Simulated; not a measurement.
Consider BeTe in the zinc blende structure (space group F-43m, No. 216; a = 5.664 Å). Axes: x, y, z lie along the cube axes.

Method: PBE, spin-orbit coupling left out, earlier PAW set.

Base values:

| Property | Value |
|---|---|
| Valence-band top at Γ | 0.00, 0.00, 0.00 eV |
| Band gap | 2.03 eV |

It is then changed as follows: tensor shear ε_yz = −1.97 % (engineering shear γ = -0.0394), atoms relaxed at fixed cell.

Q: What does the calculation give for the valence-band top at Γ after the change?

A: The valence-band top at Γ (three highest levels, from the VBM) goes from 0.00, 0.00, 0.00 eV to 0.00, -0.17, -0.29 eV.

Q: Predict the new stress.

A: The stress (xx, yy, zz, yz, xz, xy; compression positive) amounts to (-0.01, 0.09, 0.09, 1.95, 0.00, 0.00) GPa.

Q: Predict the new energy relative to the base.

A: The energy goes up by 5.4 meV/atom.

Q: What happens to the band gap?

A: The band gap falls by 0.243 eV, from 2.03 eV to 1.78 eV.

With Te present, leaving out spin-orbit coupling can change the band edges. The cells carry an imposed strain or load. Stability against distortions was not tested.
